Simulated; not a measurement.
# Amorphous Ge20S40

The cell was made by melting and quenching with the CHGNet potential and then relaxed with DFT. The hot cell started wider than the set density and was brought back towards it in steps. It is the lowest in DFT energy of 4 quenches. It is a model cell: composition and starting density were chosen by hand, and all elements were melted together. No dispersion term was used. Cycles of charging and discharging annealed it further.

Methods: PBE, scalar-relativistic without spin-orbit coupling; r2SCAN, scalar-relativistic without spin-orbit coupling. Geometry, pressure, stress and energy are those of the PBE run. Its sampling: a 2×2×2 Γ-centred mesh; Fermi-Dirac width 0.05 eV; no spin polarisation. Other functionals are single points at the zone centre (r2SCAN at 500 eV), free to take moments where seeds were set. At PBE the levels at the filled edge of the gap are localised (band-tail or defect states), and the nearest spread-out levels lie 1.5 eV apart at the zone centre.

```yaml
number_of_atoms_in_the_cell: 60
Density (held, not predicted): 2.78 g/cm³
volume_per_atom: 27.25 Å³
Pressure on a 2×2×2 Γ-centred mesh: 0.89 GPa
Largest force and stress component on that mesh (the relaxation ran on one k-point at (1/4, 1/4, 1/4)): 0.03 eV/Å and 1.1 GPa
Energy relative to GeS2 (I-42d) (lowest mix at this level among the phases computed, not always the ambient ones): 11.1 kJ/mol-atom
Level gap on a 2×2×2 Γ-centred mesh (PBE): 0.89 eV
Level gap at the zone centre (PBE): 0.96 eV
Level gap at the zone centre (r2SCAN): 1.20 eV
```

Cut-offs for bonds: Ge-Ge 2.85 Å, Ge-S 2.56 Å, S-S 2.39 Å.

The mean coordination of Ge is 3.60 (4 with 2, 16 with 4) and the mean coordination of S is 2.00 (40 with 2). The mean Ge-S bond is 2.279 Å (spread 0.055 Å, 70 counted). The mean S-S bond is 2.058 Å (spread 0.011 Å, 5 counted).

Its density started from a set value of 2.78 g/cm³. Cooling (nominally 86 K/ps over its main leg) ran many orders faster than in experiment, which tends to leave more defects and strain. Values belong to this one cell and scatter from quench to quench. The volume was held where the preparation left it and the shape relaxed, at a PBE pressure of 0.9 GPa. Stress components on the final sampling reach 1.1 GPa. Cycles of charging lowered its energy after that relaxation.
